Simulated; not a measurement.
```
CELL_PARAMETERS angstrom
      3.74059     0.00000     0.00000
     -1.87030     3.23945     0.00000
      0.00000     0.00000    42.75856
ATOMIC_POSITIONS crystal
  Na 0.00000 0.00000 0.00000
  Na 0.33333 0.66667 0.07143
  Na 0.00000 0.00000 0.14286
  Na 0.33333 0.66667 0.21429
  Na 0.00000 0.00000 0.28571
  Na 0.33333 0.66667 0.35714
  Na 0.66667 0.33333 0.42857
  Na 0.00000 0.00000 0.50000
  Na 0.66667 0.33333 0.57143
  Na 0.00000 0.00000 0.64286
  Na 0.66667 0.33333 0.71429
  Na 0.00000 0.00000 0.78571
  Na 0.66667 0.33333 0.85714
  Na 0.33333 0.66667 0.92857
```

Method: PBE (plane waves to 420 eV, PAW). Scalar-relativistic, without spin–orbit coupling. Its k-point mesh 27×27×3, Fermi–Dirac width 0.1 eV.

Q: This stack holds a planar fault. Which, and at what energy?

A: 2 × I2 fault in 2H of Na (in a parent form that need not be the stable one), layers hhhhhcchhhhhcc; about 0 mJ/m² each.
